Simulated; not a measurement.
zinc blende GaN, (110) cell, strained to SiC -3.0% (GaN held in this type, which need not be the stable form; held in plane at the lattice of SiC strained by -3 %): strain -6.60 and -6.60 % in plane, +4.62 % along the normal after relaxing.

```xyz
4
Lattice="3.0041 0.0000 0.0000 0.0000 4.2484 0.0000 0.0000 0.0000 3.3650" Properties=species:S:1:pos:R:3 pbc="T T T"
Ga     0.0000    -0.0481     0.0000
N      1.5021     1.1102     0.0000
Ga     1.5021     2.0761     1.6825
N      0.0000     3.2344     1.6825
```

Methods: PBE (plane waves to 420 eV, PAW); r2SCAN (plane waves to 500 eV, PAW); PBE with spin-orbit coupling (plane waves to 420 eV, PAW); HSE06 (plane waves to 420 eV, PAW); HSE06 with spin-orbit coupling (plane waves to 420 eV, PAW). Geometries and values that name no level are of the first. Values not marked SOC have no spin–orbit coupling; PBE gaps are too small against experiment. Its k-point mesh 10×7×9, Fermi–Dirac width 0.01 eV. HSE06 ran on meshes of its own (7×5×6, 6×4×5); its edges and gaps are taken over the mesh and over extra points off it, mostly where PBE has its edges.

All levels ran on one geometry.

| level | mesh | gap (eV) | valence edge over the mean potential (eV) | conduction edge (eV) |
|---|---|---|---|---|
| PBE | 10×7×9 | 1.51 | 5.38 | 6.89 |
| r2SCAN | 10×7×9 | 1.92 | 5.11 | 7.03 |
| HSE06 | 7×5×6 | 2.79 | 4.51 | 7.31 |
| PBE+SOC | 10×7×9 | 1.51 | 5.38 | 6.89 |
| HSE06+SOC | 6×4×5 | 2.80 | 4.51 | 7.31 |
